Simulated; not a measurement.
**(Al,Ge)(As,Ge) alloys, zinc blende start, 16-atom cells**

Cells and atoms relaxed. Order is of the mixed sites (0 random, negative unlike neighbours favoured); cells of high symmetry are ordered arrangements. Sheared cells and those that changed their type are left out. Enthalpies are against end members in the zinc blende type.

Calculation: PBE (plane waves to 420 eV, PAW). Spin–orbit coupling is left out; PBE gaps are too small against experiment.

```json
[
 {"site fractions": "(1) Al 0.125, Ge 0.875, As 0.125, Ge 0.875", "space group": "R3m", "order in the first shell": "-0.14", "volume (Å³/atom)": "24.03", "mixing enthalpy (meV a site of the first mixed sublattice)": "110", "PBE gap (eV)": "0.00"},
 {"site fractions": "(2) Al 0.500, Ge 0.500, As 0.500, Ge 0.500", "space group": "P1", "order in the first shell": "-0.17", "volume (Å³/atom)": "24.27", "mixing enthalpy (meV a site of the first mixed sublattice)": "366", "PBE gap (eV)": "0.00"},
 {"site fractions": "(3) Al 0.500, Ge 0.500, As 0.500, Ge 0.500", "space group": "R3m", "order in the first shell": "0.00", "volume (Å³/atom)": "24.07", "mixing enthalpy (meV a site of the first mixed sublattice)": "233", "PBE gap (eV)": "0.00"},
 {"site fractions": "(4) Al 0.500, Ge 0.500, As 0.500, Ge 0.500", "space group": "P222_1", "order in the first shell": "-0.33", "volume (Å³/atom)": "24.12", "mixing enthalpy (meV a site of the first mixed sublattice)": "299", "PBE gap (eV)": "0.03"},
 {"site fractions": "(5) Al 0.500, Ge 0.500, As 0.500, Ge 0.500", "space group": "P1", "order in the first shell": "-0.17", "volume (Å³/atom)": "24.24", "mixing enthalpy (meV a site of the first mixed sublattice)": "356", "PBE gap (eV)": "0.00"},
 {"site fractions": "(6) Al 0.750, Ge 0.250, As 0.750, Ge 0.250", "space group": "Amm2", "order in the first shell": "-0.11", "volume (Å³/atom)": "24.15", "mixing enthalpy (meV a site of the first mixed sublattice)": "376", "PBE gap (eV)": "0.00"},
 {"site fractions": "(7) Al 0.875, Ge 0.125, As 0.875, Ge 0.125", "space group": "R3m", "order in the first shell": "-0.14", "volume (Å³/atom)": "___", "mixing enthalpy (meV a site of the first mixed sublattice)": "189", "PBE gap (eV)": "0.00"}
]
```

### Question
Some entries are withheld; supply them.

### Answer

- (7) Al 0.875, Ge 0.125, As 0.875, Ge 0.125, volume (Å³/atom): 23.77
